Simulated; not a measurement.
# GaCuSe2: response to strain

Base system: GaCuSe2 in the chalcopyrite structure (space group I-42d, No. 122).

```yaml
crystal:
  lattice:
    - [-2.83588, 2.83588, 5.63132]
    - [2.83588, -2.83588, 5.63132]
    - [2.83588, 2.83588, -5.63132]
  atoms:
    - { symbol: Ga, position: [0.50000, 0.50000, 0.00000] }
    - { symbol: Ga, position: [0.25000, 0.75000, 0.50000] }
    - { symbol: Cu, position: [0.00000, 0.00000, 0.00000] }
    - { symbol: Cu, position: [0.75000, 0.25000, 0.50000] }
    - { symbol: Se, position: [0.87500, 0.88122, 0.50622] }
    - { symbol: Se, position: [0.11878, 0.62500, 0.99378] }
    - { symbol: Se, position: [0.37500, 0.36878, 0.49378] }
    - { symbol: Se, position: [0.63122, 0.12500, 0.00622] }
```

Cartesian axes are those of the cell as printed.

Strains are applied to the cell and any free atomic positions relax.

Method: PBE, PAW, cutoff 420 eV, no SOC.

Notes on the quantities. energy relative to the base: free energy F; pressure: mean of the normal stresses, compression positive.

```
variant                         volume per atom  energy relative to the base  pressure
------------------------------  ---------------  ---------------------------  --------
base                                   22.64 Å³                   0 meV/atom   0.0 GPa
uniaxial strain ε_zz = +0.75 %         22.81 Å³                            …         …
uniaxial strain ε_zz = +1.50 %         22.98 Å³                +1.3 meV/atom  -0.9 GPa
uniaxial strain ε_zz = +2.25 %         23.15 Å³                +2.9 meV/atom  -1.3 GPa
uniaxial strain ε_zz = +3.00 %         23.32 Å³                +5.2 meV/atom  -1.7 GPa
```

Q: Fill in the withheld entries from the trend.

A: 
- uniaxial strain ε_zz = +0.75 %, energy relative to the base: +0.3 meV/atom
- uniaxial strain ε_zz = +0.75 %, pressure: -0.4 GPa

Stability against distortions was not tested. The final runs are not spin-polarised.
